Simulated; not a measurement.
**In on the Si site + 1 H (silicon host)**

The numbers are results of PBE, PAW (plane waves to 420 eV), not measurements. Cell: 64 sites, 2×2×2; final energies on a 2×2×2 shifted mesh. Sites at the start: the Si site; H antibonding at the dopant. On relaxation H moved to near the bond centre, between In and a Si neighbour (neutral state: In–H 1.90 Å, Si–H 1.51 Å), so the results are for that site. Energies of charged states are corrected for periodic images (point charge plus alignment at distant sites). Dielectric constants: PBE linear response of the host. Host gap at this level: 0.61 eV. A cell of this size leaves errors of a few tenths of an eV. PBE's gap is too narrow. Spin–orbit coupling is left out; In is the only heavy atom here. Each state is the lowest found from its start.

Formation energies E_f are given with the Fermi level at the valence-band maximum. Chemical conditions: host crystal and elements as references (Δμ(Si) = 0.00 eV, Δμ(In) = 0.00 eV, Δμ(H) = 0.00 eV; In taken from its element, since no compound that bounds it was computed at this level; H taken from its element, since no compound that bounds it was computed at this level; only phases computed here count, gases as isolated molecules at 0 K). Reference phases: H: H2 molecule in a box, In: tetragonal indium, Si: silicon.

```json
[
 {"charge": "+1†", "moment (μB)": "1.0", "point group": "–", "largest move off a lattice site (Å)": "0.53", "image correction with alignment (eV)": "0.23", "E_f, host crystal and elements as references (eV)": "–"},
 {"charge": "0", "moment (μB)": "not spin-polarised", "point group": "near Cs", "largest move off a lattice site (Å)": "0.49", "image correction with alignment (eV)": "0.00", "E_f, host crystal and elements as references (eV)": "1.94"},
 {"charge": "−1†", "moment (μB)": "quenched", "point group": "–", "largest move off a lattice site (Å)": "0.54", "image correction with alignment (eV)": "-0.04", "E_f, host crystal and elements as references (eV)": "–"}
]
```

† Not settled in this cell, so no level is given: charge +1: a level filled in part, carriers not clearly localised, level within 0.1 eV of a band edge or past it; charge −1: a level filled in part, carriers not clearly localised, level within 0.1 eV of a band edge or past it.

Point groups are those of the whole cell at tolerances of 0.03 and 0.1 Å ("near" where only the looser one holds); none is given for unsettled states.

Starting moments that weren't kept: charge −1 began with 1 μB and ended with 0.0.

No other site or start that was run ended lower by more than 0.1 eV.
